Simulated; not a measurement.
```xyz
14
Lattice="2.5580 0.0000 0.0000 -1.2790 2.2153 0.0000 0.0000 0.0000 14.7266" Properties=species:S:1:pos:R:3 pbc="T T T"
B      0.0000     0.0000     0.0052
N      0.0000     0.0000     1.5871
B      0.0000     2.9538     2.1126
N      0.0000     2.9538     3.6825
B      0.0000     1.4769     4.2051
N      0.0000     1.4769     5.7757
B      0.0000     0.0000     6.3026
N      0.0000     0.0000     7.8854
B      0.0000     1.4769     8.4153
N      0.0000     1.4769     9.9973
B      0.0000     0.0000    10.5226
N      0.0000     0.0000    12.0921
B      0.0000     2.9538    12.6193
N      0.0000     2.9538    14.2019
```

The numbers are results of PBE (plane waves to 420 eV, PAW), not measurements. No spin–orbit coupling; PBE gaps are too small against experiment. Its k-point mesh 9×9×2, Fermi–Dirac width 0.01 eV.

Q: Which polytype is this, and how does it compare with the cubic form?

A: BN 7H (hcchhch), stacking ACBABAC, hexagonality 57 %, space group P3m1 (a stacking that need not occur in nature); +9.0 meV/atom against 3C, layer spacing over a = 0.8224 (ideal 0.8165).
